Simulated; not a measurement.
AlB2-type AlB₂, treated with PBE-D3(BJ) (PAW).

Run with plane-wave cutoff 520 eV, 24×24×18 k mesh (along the axes of the cell as run), Fermi–Dirac smearing 0.05 eV, scalar-relativistic PAW data made under PBE.

Properties against volume:

Shape and atoms are relaxed at each volume.

| V (Å³/atom) | P (GPa) | c (Å) | a (Å) |
|---|---|---|---|
| 7.987 | 8.33 | 3.182 | 2.949 |
| 8.154 | 3.97 | 3.212 | 2.965 |
| 8.320 | 0.00 | 3.242 | 2.982 |
| 8.487 | -3.61 | 3.272 | 2.998 |
| 8.653 | -6.87 | 3.301 | 3.013 |

Note: the bulk modulus comes from volumes at which shape and atoms were relaxed.
